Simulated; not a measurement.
The parent structure is KNbO$_{3}$ in the cubic perovskite structure (space group Pm-3m, No. 221; a = 3.986 Å). Axes: x, y, z lie along the cube axes.

It is then changed as follows: uniaxial strain ε_yy = −5.80 %, all other strain components held at zero; the atoms relax in the strained cell.

Levels (PAW): PBEsol (420 eV, without spin-orbit coupling); r2SCAN (500 eV, no spin-orbit coupling); HSE06 (420 eV, no spin-orbit coupling).

At the geometry relaxed with PBEsol, these levels gave the following band gaps, in shuffled order: (a) 2.00 eV, (b) 2.90 eV, (c) 1.55 eV.

Q: Match each gap to its level.

A: (a) r2SCAN; (b) HSE06; (c) PBEsol.

Single points use the geometry relaxed with PBEsol. The hybrid gap comes from the SCF mesh plus the semilocal run's edge points and a few special points and is an upper bound. Whether these cells are dynamically stable was not tested. Many cubic perovskites are stable only at high temperature; tilts and polar distortions were not tested. This is not the structure that KNbO3 has at room temperature and ambient pressure.
